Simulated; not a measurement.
**Response to strain in Li2Se**

Start from Li2Se in the anti-fluorite structure (space group Fm-3m, No. 225; a = 5.945 Å). Axes: x, y, z lie along the cube axes.

Strains are applied to the cell and any free atomic positions relax.

Computed with DFT with PBEsol, PAW potentials and a 420 eV plane-wave cutoff, scalar-relativistic without spin-orbit coupling.

Notes on the quantities. energy relative to the base: free energy F.

```
variant                      smallest direct gap    band gap  energy relative to the base
---------------------------  -------------------  ----------  ---------------------------
base                                     3.36 eV     2.82 eV                   0 meV/atom
tensor shear ε_xy = +0.86 %              3.32 eV     2.77 eV                +0.5 meV/atom
tensor shear ε_xy = +1.14 %              3.30 eV     2.76 eV                +0.8 meV/atom
tensor shear ε_xy = +1.43 %              3.29 eV     2.75 eV                +1.3 meV/atom
tensor shear ε_xy = +0.57 %              3.33 eV     2.79 eV                +0.2 meV/atom
tensor shear ε_xy = +0.29 %              3.35 eV     2.80 eV                +0.1 meV/atom
tensor shear ε_xy = +2.00 %           (withheld)  (withheld)                   (withheld)
tensor shear ε_xy = +1.71 %              3.27 eV     2.73 eV                +1.8 meV/atom
```

Task: What belongs in the blanks?

Result: 
- tensor shear ε_xy = +2.00 %, smallest direct gap: 3.25 eV
- tensor shear ε_xy = +2.00 %, band gap: 2.72 eV
- tensor shear ε_xy = +2.00 %, energy relative to the base: +2.5 meV/atom

No phonon test of stability was made.
